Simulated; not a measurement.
Base system: BP in the zinc blende structure (space group F-43m, No. 216; a = 4.5202 Å). Axes: x, y, z lie along the cube axes.

Level of theory: PBEsol (PAW; 420 eV plane waves; without spin-orbit coupling).

Base values:

- Valence-band top at Γ = 0.00, 0.00, 0.00 eV
- Pressure = -0.01 GPa
- Band gap = 1.11 eV

The change: uniaxial strain ε_zz = −2.50 %, all other strain components held at zero; the atoms relax in the strained cell.

Question: What does the calculation give for the valence-band top at Γ, pressure and band gap after the change?

Answer: The valence-band top at Γ (three highest levels, from the VBM) goes from 0.00, 0.00, 0.00 eV to 0.00, -0.24, -0.24 eV; the pressure (mean of the normal stresses, compression positive) rises by 4.485 GPa, from -0.01 GPa to 4.48 GPa; the band gap shrinks by 0.417 eV (1.11 eV → 0.70 eV).

No phonon test of stability was made.
